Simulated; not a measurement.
A periodic cell of Hf (hcp) whose third vector is tilted, so that it holds one planar fault; atoms relaxed along the normal.

```xyz
12
Lattice="3.2042 0.0000 0.0000 0.0000 5.0721 0.0000 2.4031 0.0000 16.6493" Properties=species:S:1:pos:R:3 pbc="T T T"
Hf     1.6021     0.0000     2.3294
Hf     1.6021     2.5360     0.6434
Hf     0.0000     0.0000    16.0059
Hf     0.0000     2.5360     3.3212
Hf     1.6021     0.0000     7.8590
Hf     1.6021     2.5360     6.0554
Hf     0.0000     0.0000     5.0897
Hf     0.0000     2.5360     8.7903
Hf     1.6021     0.0000    13.3281
Hf     1.6021     2.5360    11.5596
Hf     0.0000     0.0000    10.5939
Hf     0.0000     2.5360    14.3199
```

k-points: Γ-centred 13×8×3 mesh; occupations: Fermi-Dirac, 0.10 eV; spin polarisation not allowed. Scalar-relativistic, no spin-orbit coupling.

Question: By how much is the crystal slipped, and what fault energy does PBE give against the unslipped cell?

Answer: On the prismatic {10-10} plane the upper crystal moved by 9/12 of 1/3<11-20>, a shift of (2.40, 0.00) Å; the fault energy is 923 mJ/m² at the held height of the stack. The cut runs through the narrow gap between atomic planes (0.92 Å in the unslipped crystal), not the wide one, where prismatic slip is easier.
